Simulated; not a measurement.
Base system: Au in the hcp (Mg type) structure (space group P6_3/mmc, No. 194; a = 2.8617 Å, c = 4.8024 Å; relaxed with 0.1 eV smearing). Axes: x lies along a and z along c of the hexagonal cell.

Computed with PBEsol (plane waves to 420 eV, PAW, no spin-orbit coupling).

Base values:

| Property | Result |
|---|---|
| Pressure | 0.0 GPa |
| Shortest interatomic distance | 2.862 Å |

Perturbation: compressive biaxial strain of 0.43 % in the plane normal to [001], as in epitaxy on a mismatched substrate; the out-of-plane cell vector and the atoms relax.

**Question.** Estimate the effect on the out-of-plane strain.

**Answer.** The out-of-plane strain comes out as +0.49 %.

**Question.** What does the calculation give for the pressure after the change?

**Answer.** The pressure (mean of the normal stresses, compression positive) goes from zero to 0.7 GPa.

Whether these cells are dynamically stable was not tested. The base started in Cmcm and relaxed to P6_3/mmc at this level. This is not the structure that Au has at room temperature and ambient pressure.

The program is an electronic-structure code.
